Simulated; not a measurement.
Consider Ag in the fcc (Cu type) structure (space group Fm-3m, No. 225; a = 4.1052 Å).

The other end (x = 1) is Cd in the fcc (Cu type) structure (space group Fm-3m, No. 225; a model cell, its experimental status unchecked): 21.71 Å³/atom, gap zero; this end may not be an ambient phase.

All numbers come from DFT with r2SCAN, PAW potentials and a 500 eV plane-wave cutoff, without spin-orbit coupling.

For the base:

```
Quantity                        Result
-----------------------------  -------
Shortest interatomic distance  2.903 Å
Band gap                          zero
```

Now apply this change: Cd replaces 50.0 % of the Ag, ordered in a cell of 4 atoms (starting symmetry R-3m) and fully relaxed.

Tabulated Pauling electronegativity and covalent radius: Ag 1.93, 1.45 Å; Cd 1.69, 1.44 Å.

Starting cell:

```
CdAg
1.0
   -2.13647     0.00000    -2.13647
   -2.13647     2.13647     0.00000
    4.27295     6.40942    -6.40942
Cd Ag
2 2
Direct
  0.00000   0.00000   0.00000
  0.25000   0.25000   0.25000
  0.50000   0.50000   0.50000
  0.75000   0.75000   0.75000
```

### Question
What does the calculation give for the mixing energy after the change?

### Answer
The mixing energy amounts to -0.02 eV/atom (to 0.01 eV only: unlike meshes or grids) (against an end that may be hypothetical).

### Question
Estimate the effect on the shortest interatomic distance.

### Answer
The shortest interatomic distance shrinks by 0.031 Å, from 2.903 Å to 2.872 Å.

### Question
Predict the new band gap.

### Answer
The band gap remains zero.

These are small ordered cells, not random alloys; other orderings at the same x differ. Stability against distortions was not tested. This is not the structure that Cd has at room temperature and ambient pressure.
